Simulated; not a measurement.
# TlBr: response to strain

Base system: TlBr in the CsCl type structure (space group Pm-3m, No. 221; a = 4.053 Å).

Strains are applied to the cell and any free atomic positions relax.

Computed with Kohn–Sham DFT with the PBE functional, run with PAW and 420 eV plane waves, no spin-orbit coupling.

Notes on the quantities. energy relative to the base: free energy F.

```json
[
 {"variant": "base", "energy relative to the base": "0 meV/atom", "electron mass": "0.18 mₑ along k, 0.24 mₑ across (at X)", "band gap": "1.99 eV", "width of the top valence band": "1.68 eV"},
 {"variant": "isotropic strain −3.00 %", "energy relative to the base": "+19 meV/atom", "electron mass": "0.15 mₑ along k, 0.22 mₑ across (at X)", "band gap": "1.75 eV", "width of the top valence band": "2.13 eV"},
 {"variant": "isotropic strain −2.50 %", "energy relative to the base": "+13 meV/atom", "electron mass": "0.15 mₑ along k, 0.22 mₑ across (at X)", "band gap": "1.80 eV", "width of the top valence band": "2.05 eV"},
 {"variant": "isotropic strain −1.00 %", "energy relative to the base": "+1.9 meV/atom", "electron mass": "0.17 mₑ along k, 0.23 mₑ across (at X)", "band gap": "1.92 eV", "width of the top valence band": "1.83 eV"},
 {"variant": "isotropic strain −0.50 %", "energy relative to the base": "+0.4 meV/atom", "electron mass": "0.17 mₑ along k, 0.24 mₑ across (at X)", "band gap": "1.96 eV", "width of the top valence band": "1.75 eV"},
 {"variant": "isotropic strain +0.50 %", "energy relative to the base": "+0.5 meV/atom", "electron mass": "0.18 mₑ along k, 0.24 mₑ across (at X)", "band gap": "2.03 eV", "width of the top valence band": "1.61 eV"},
 {"variant": "isotropic strain +1.00 %", "energy relative to the base": "+1.8 meV/atom", "electron mass": "0.19 mₑ along k, 0.25 mₑ across (at X)", "band gap": "2.06 eV", "width of the top valence band": "1.54 eV"},
 {"variant": "isotropic strain +1.50 %", "energy relative to the base": "+4.0 meV/atom", "electron mass": "0.19 mₑ along k, 0.25 mₑ across (at X)", "band gap": "2.10 eV", "width of the top valence band": "1.48 eV"},
 {"variant": "isotropic strain +2.00 %", "energy relative to the base": "+6.9 meV/atom", "electron mass": "0.20 mₑ along k, 0.26 mₑ across (at X)", "band gap": "2.13 eV", "width of the top valence band": "1.41 eV"},
 {"variant": "isotropic strain +3.00 %", "energy relative to the base": "+15 meV/atom", "electron mass": "0.21 mₑ along k, 0.27 mₑ across (at X)", "band gap": "2.18 eV", "width of the top valence band": "1.29 eV"}
]
```

Spin-orbit coupling, missing from the scalar runs, can matter with Tl. Effective masses come from finite differences of ±0.01 Å⁻¹. Along k means along the line from Γ to the band edge. No phonon test of stability was made.
